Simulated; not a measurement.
# NaI: energy against strain

NaI (rock salt, Fm-3m, 34.775 Å³/atom at rest) under an equal strain ε in the (001) plane with the normal axis free, as in a coherent film. PBE in a plane-wave DFT program (PAW, default set), 420 eV, 9×9×9 Γ-centred mesh, Fermi-Dirac smearing 0.05 eV; ions are relaxed within the symmetry of each cell.

Here s stands for strain and y for E less E0.

| strain (%) | E less E0 (meV/atom) |
|---|---|
| -1.50 | 1.78 |
| -1.00 | 0.78 |
| -0.50 | 0.20 |
| 0.00 | 0.00 |
| 0.50 | 0.17 |
| 1.00 | 0.67 |
| 1.50 | 1.48 |
| 3.00 | ? |

Using a parabola, estimate the missing y at s = 3.00 from the other rows, showing the fit.

Least squares gives y = 0.002 - 0.0821·s + 0.7233·s². Residuals (row less fit): 0.027, -0.027, -0.024, -0.002, 0.028, 0.027, -0.026; standard error 0.033 (degrees of freedom: 4). Twice the quadratic coefficient over the volume, 2 × 0.7233 meV × 10⁴ × 0.1602 / 34.775 Å³, is twice the biaxial elastic modulus of this plane = 67 ± 1.3 GPa. At the withheld row, y = 0.002 - 0.0821 × 3.0 + 0.7233 × 3.0² = 6.265 meV/atom. The calculation gives 5.60 meV/atom, 0.665 meV/atom below the prediction (11.9 % of the range of y in the table). The row lies outside the fitted rows, so this is an extrapolation. From the scatter of the fitted rows alone, a prediction at this place has a standard error of 0.125 meV/atom, so the miss is 5.3 times that.

One order more, fitted to all 13 runs of the series, follows each within 0.01, so the miss is the next term of a smooth law. Rows are the converged runs of the series near zero and its far end; series whose fitted rows scatter by over a few per cent of the range, as at a crossing or softening among them, aren't shown in this form. Most that stay on the fit to the last digits aren't either.
